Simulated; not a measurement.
## Ba2ZnN2, carrier doping

The parent structure is Ba2ZnN2 (space group I4/mmm, No. 139; a = 4.124 Å, c = 12.794 Å).

Carriers are added at fixed cell with a uniform background; the Fermi–Dirac width is that of 300 K.

Computed with an electronic-structure code, PBEsol, PAW, cutoff 420 eV, scalar-relativistic without spin-orbit coupling.

Notes on the quantities. Fermi level from band edge: Fermi level relative to the doped band's edge (positive inside the band; to 0.05 eV).

| change | Fermi level from band edge | largest internal atomic displacement | gap between the host's bands |
|---|---|---|---|
| undoped | – | – | 0.42 eV |
| electrons 2.0×10^21 cm⁻³ | +0.45 eV | 0.025 Å | 0.33 eV |
| electrons 3.0×10^21 cm⁻³ | +0.60 eV | 0.033 Å | 0.29 eV |
| electrons 1.0×10^22 cm⁻³ | +1.15 eV | 0.071 Å | 0.14 eV |
| holes 2.0×10^21 cm⁻³ | +0.15 eV | – | 0.53 eV |
| holes 3.0×10^21 cm⁻³ | +0.20 eV | 0.011 Å | 0.58 eV |
| holes 1.0×10^22 cm⁻³ | +0.40 eV | 0.035 Å | 0.96 eV |

Carriers are added with a uniform compensating background; total energy and stress of such cells depend on the potential's zero and are not compared; many-body gap narrowing is missing at this level. No phonon test of stability was made.
